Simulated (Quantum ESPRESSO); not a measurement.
The end of a Quantum ESPRESSO log for Cs (Pm, 4 atoms in the cell) (DFT, LDA (PZ), plane waves, PSlibrary PAW (LDA, semicore) pseudopotentials):

```
     Self-consistent Calculation

     iteration #  1     ecut=    80.00 Ry     beta= 0.70

     negative rho (up, down):  2.128E+03 0.000E+00

     total energy              =    2444.97031881 Ry
     estimated scf accuracy    < 1978136.76856387 Ry

     iteration #  2     ecut=    80.00 Ry     beta= 0.70
     c_bands:  1 eigenvalues not converged
     c_bands:  3 eigenvalues not converged

 %%%%%%%%%%%%%%%%%%%%%%%%%%%%%%%%%%%%%%%%%%%%%%%%%%%%%%%%%%%%%%%%%%%%%%%%%%%%%%
     Error in routine c_bands (1):
     too many bands are not converged
 %%%%%%%%%%%%%%%%%%%%%%%%%%%%%%%%%%%%%%%%%%%%%%%%%%%%%%%%%%%%%%%%%%%%%%%%%%%%%%

     stopping ...
```

Main settings of its input:

```
key                                        value
-----------  -----------------------------------
ecutwfc                                    80 Ry
ecutrho                                   560 Ry
occupations                             smearing
smearing                                      fd
degauss                             0.0073499 Ry
potentials   {Cs: Cs.pz-spn-kjpaw_psl.1.0.0.UPF}
K_POINTS                   automatic 2 2 2 0 0 0
conv_thr                                1e-09 Ry
```

### Question
What can be behind this stop?

### Answer
The trouble starts before any mixing: the first iteration already gives a huge negative density (2.128E+03, for 36 electrons in the cell), a positive total energy and an estimated accuracy of about 2 million Ry. The second diagonalisation then works in a meaningless potential and fails. A likely suspect, not tested here, is the Cs PAW dataset (a ghost state, or an overlap matrix that is ill-conditioned at this cutoff), so another Cs potential is the first thing to try.

The starting cell comes from a database of computed structures (which also holds hypothetical and non-ambient phases and stackings), without a prior relaxation at this level. Its lattice was rescaled by up to half a per cent. One atom was moved a little off its site on purpose.
